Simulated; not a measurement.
Electronic density of states of amorphous Si24O30C8N6H6, density 2.16 g/cm³, on a 2×2×2 Γ-centred mesh with a Gaussian width of 0.1 eV; energies count from the Fermi level, whose place inside the gap is arbitrary. Cell and mesh are small, so fine structure isn't converged. Method: PBE, scalar-relativistic without spin-orbit coupling (plane waves to 420 eV, PAW). Sampling: a 2×2×2 Γ-centred mesh; Fermi-Dirac width 0.02 eV; no spin polarisation. At PBE the levels at the empty edge of the gap are localised (band-tail or defect states), and the nearest spread-out levels lie 1.4 eV apart at the zone centre.

Preparation: random packing, a CHGNet melt and quench, and a DFT relaxation. O and N atoms were pushed apart under 1.9 Å during the dynamics, to hinder bonds among them. The hot cell started wider than the set density and was brought back towards it in steps. It is the lowest in DFT energy of 2 quenches. It is a model cell: composition and starting density were chosen by hand, and all elements were melted together. No dispersion term was used. Its density started from a set value of 2.20 and ended at 2.16 g/cm³. The quench (nominally 470 K/ps over its main leg) was far faster than any real one, so the model tends to hold more defects than a real film. One small periodic cell is one sample of the glass; other quenches scatter about these values. The volume was free in the relaxation, at fixed shape. Stress components on the final sampling reach 1.5 GPa.

```tsv
E - EF (eV)	states/(eV atom)
-12.00	0.18
-11.90	0.16
-11.80	0.17
-11.70	0.18
-11.60	0.17
-11.50	0.19
-11.40	0.21
-11.30	0.16
-11.20	0.16
-11.10	0.18
-11.00	0.17
-10.90	0.21
-10.80	0.26
-10.70	0.22
-10.60	0.21
-10.50	0.22
-10.40	0.22
-10.30	0.22
-10.20	0.22
-10.10	0.22
-10.00	0.22
-9.90	0.20
-9.80	0.20
-9.70	0.22
-9.60	0.23
-9.50	0.26
-9.40	0.31
-9.30	0.35
-9.20	0.28
-9.10	0.31
-9.00	0.37
-8.90	0.38
-8.80	0.45
-8.70	0.45
-8.60	0.38
-8.50	0.34
-8.40	0.25
-8.30	0.23
-8.20	0.28
-8.10	0.34
-8.00	0.33
-7.90	0.20
-7.80	0.22
-7.70	0.30
-7.60	0.33
-7.50	0.34
-7.40	0.30
-7.30	0.33
-7.20	0.32
-7.10	0.31
-7.00	0.32
-6.90	0.44
-6.80	0.50
-6.70	0.56
-6.60	0.61
-6.50	0.62
-6.40	0.60
-6.30	0.54
-6.20	0.54
-6.10	0.58
-6.00	0.64
-5.90	0.67
-5.80	0.59
-5.70	0.59
-5.60	0.64
-5.50	0.65
-5.40	0.63
-5.30	0.60
-5.20	0.65
-5.10	0.70
-5.00	0.71
-4.90	0.65
-4.80	0.63
-4.70	0.65
-4.60	0.57
-4.50	0.48
-4.40	0.44
-4.30	0.36
-4.20	0.23
-4.10	0.23
-4.00	0.30
-3.90	0.33
-3.80	0.39
-3.70	0.29
-3.60	0.10
-3.50	0.07
-3.40	0.19
-3.30	0.31
-3.20	0.20
-3.10	0.03
-3.00	0.00
-2.90	0.00
-2.80	0.03
-2.70	0.12
-2.60	0.13
-2.50	0.14
-2.40	0.10
-2.30	0.02
-2.20	0.05
-2.10	0.14
-2.00	0.08
-1.90	0.11
-1.80	0.22
-1.70	0.16
-1.60	0.05
-1.50	0.14
-1.40	0.25
-1.30	0.21
-1.20	0.15
-1.10	0.04
-1.00	0.01
-0.90	0.05
-0.80	0.13
-0.70	0.08
-0.60	0.03
-0.50	0.12
-0.40	0.11
-0.30	0.02
-0.20	0.00
-0.10	0.00
0.00	0.00
0.10	0.00
0.20	0.00
0.30	0.02
0.40	0.11
0.50	0.12
0.60	0.02
0.70	0.00
0.80	0.01
0.90	0.05
1.00	0.09
1.10	0.13
1.20	0.21
1.30	0.27
1.40	0.23
1.50	0.09
1.60	0.02
1.70	0.08
1.80	0.19
1.90	0.17
2.00	0.14
2.10	0.23
2.20	0.31
2.30	0.29
2.40	0.22
2.50	0.25
2.60	0.27
2.70	0.20
2.80	0.16
2.90	0.20
3.00	0.21
3.10	0.19
3.20	0.20
3.30	0.21
3.40	0.21
3.50	0.24
3.60	0.23
3.70	0.21
3.80	0.27
3.90	0.29
4.00	0.23
4.10	0.27
4.20	0.32
```

The level gap on this mesh is 0.88 eV; the broadening fills part of it in the curve.
